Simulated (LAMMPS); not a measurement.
Atomistic model of a symmetric tilt boundary about [001] in SiC (zinc blende), boundary plane (430) of one grain on (4-30) of the other.

Computed with classical force field (static), pair style meam, file SiC.meam (LAMMPS).

```yaml
boundary energy (lowest found): 3.32 J/m²
excess_volume: 0.21 Å
"Σ": 25
rotation_about_the_axis: 73.74 °
disorientation (full cubic symmetry): 16.26 °
largest_excess_energy_of_an_atom: 1.2 eV
lattice constant at 0 K: 4.360 Å
cost: roughly 13 core-minutes
```

Potential: file SiC.meam of the LAMMPS distribution.

Caution: the lowest energy was reached by 1 of 32 starts, so a lower structure may have been missed. Caution: in zinc blende a boundary also has a polarity, which the axes of the two grains fix.
